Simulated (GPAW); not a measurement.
## Equation of state of wurtzite BN (space group 186): energy against volume (GPAW, PBEsol)

```xyz
4
Lattice="2.4760 0.0000 0.0000 -1.2380 2.1442 0.0000 0.0000 0.0000 4.0975" Properties=species:S:1:pos:R:3 pbc="T T T"
B      0.0000     1.4295     0.0000
B      1.2380     0.7147     2.0487
N      0.0000     1.4295     1.5366
N      1.2380     0.7147     3.5853
```

Level of theory: PBEsol, GPAW PAW datasets PBEsol (made by gpaw-setup) (plane waves; GPAW). Settings: mode = pw; ecut = 1040 eV; xc = PBEsol; kpts = 15 15 8; mesh shift (steps) = 0 0 0; occupations.name = fermi-dirac; occupations.width = 0.01 eV; nbands = -4; convergence.density = 1e-05 e/electron; convergence.energy = 1e-05 eV/electron; convergence.bands = -2; symmetry.symmorphic = false; symmetry.tolerance = 0.0005; maxiter = 100. The cell above is the first row's. The rows scale it uniformly. In all rows fractional positions and the k mesh are held. E is the free energy at the stated smearing, counted from the lowest row.

```csv
V (Å^3/atom),E (meV/atom)
5.4384,?
5.5567,23.01
5.6749,8.78
5.7931,1.31
5.9113,0.00
6.0296,4.28
6.1478,13.65
6.2660,27.67
6.3843,45.91
```

Using the third-order Birch-Murnaghan form, a cubic in V^(-2/3), estimate the missing E at V = 5.4384 from the other rows, showing the fit.

With u = V^(-2/3) - 0.304, the rows have u = 0.014754, 0.010312, 0.006022, 0.001875, -0.002139, -0.006020, -0.009779, -0.013425. Least squares gives E = 1.315 - 1022.28·u + 170180·u² - 83122·u³. Residuals (row less fit): 0.000, 0.001, -0.002, 0.004, -0.001, -0.005, 0.006, -0.002; standard error 0.005 (degrees of freedom: 4). Its minimum lies at u = 0.003010, so V0 = (0.307010)^(-3/2) = 5.879. There d²E/du² = 338900 and d³E/du³ = -498700, so B0 = (4/9) × 5.879^(-7/3) × 338900 × 0.160218 = 387 GPa (the last factor turns the table's units into GPa), and B0' = 4 + (2/3) × 0.307010 × (-498700)/338900 = 3.7. The program's pressures in the fitted runs (not shown) pass through zero at V = 5.88, 0.04 % from this V0. At the withheld row, u = 0.019360, so E = 1.315 - 1022.28 × 0.019360 + 170180 × 0.019360² - 83122 × 0.019360³ = 44.706 meV/atom. The calculation gives 44.66 meV/atom, 0.046 meV/atom below the prediction (0.1 % of the range of E in the table). The row lies outside the fitted rows, so this is an extrapolation. From the scatter of the fitted rows alone, a prediction at this place has a standard error of 0.014 meV/atom, so the miss is 3.3 times that.

Carrying the step between the two nearest rows on in a straight line would have given 37.25, off by 7.41; series whose last step already gives the withheld value aren't shown. The scan was laid around a cell of about the measured size, scaled by a guess for this functional; axis ratios and inner coordinates come from that cell. This is a metastable polymorph. The runs keep the symmetry of the cell, so they don't test it for distortions. The shape of the cell and the inner coordinates aren't relaxed, so V0 and B0 belong to this uniform scaling; a relaxed crystal lies no higher in energy and is usually softer (forces reach 0.13 eV/Å in these rows). Cutoffs and mesh are single choices, not tested for convergence of this quantity. Series with a scatter that would blur these digits, or in which a gap closes, are not shown. Nor are scans whose minimum lies at an end fitted in this form.

Terms beyond the fitted order, or numerical noise in single rows, can give a miss of this size; the table doesn't tell which.
